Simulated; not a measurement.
Cost and result by functional for the adsorption energy of H on the 1x1 (0001) surface of hexagonal WC (cut with top plane W), one in a 2x2 cell, started at the site 'bridge W-W (span 2.9 Å)', in the program (plane waves, PAW). Single points on the PBE structure, on one kind of machine; costs are rough ratios of the slab run's core time (references not counted) to the cheapest single point. r2SCAN's cost holds its higher cutoff (500 against 420 eV). Differences are taken against r2SCAN for comparison alone: no measured value is at hand, so the table doesn't rank accuracy.

Set-up: 29 atoms, 8.4 Å thick at the start under the adsorbate (thin: gaps and levels are the slab's own); mesh 6x6x1; 0.1 eV smearing; dipole correction on; 12 atoms held, the rest relaxed; start symmetry kept, larger cells not searched; no spin, no spin-orbit, no U, no dispersion correction. At the end it is bonded to 3 W. In PBE it is, or lies within 0.03 eV of, the lowest of the starts that converged. These notes are the PBE run's. Adsorption energies are against ½ H2(g). A negative adsorption energy means that the adsorbate is more stable on the surface than in its reference.

| functional | relative cost | adsorption energy (eV) | less r2SCAN (eV) |
|---|---|---|---|
| RPBE | 1 | -0.74 | 0.25 |
| r2SCAN | 2 | -0.99 | 0.00 |
| PBE (the relaxed run's value) | – | -0.89 | 0.10 |

The values span 0.25 eV, while the single points' costs differ by a factor of roughly 2. Differences are of unrounded values.

The program is a first-principles code.
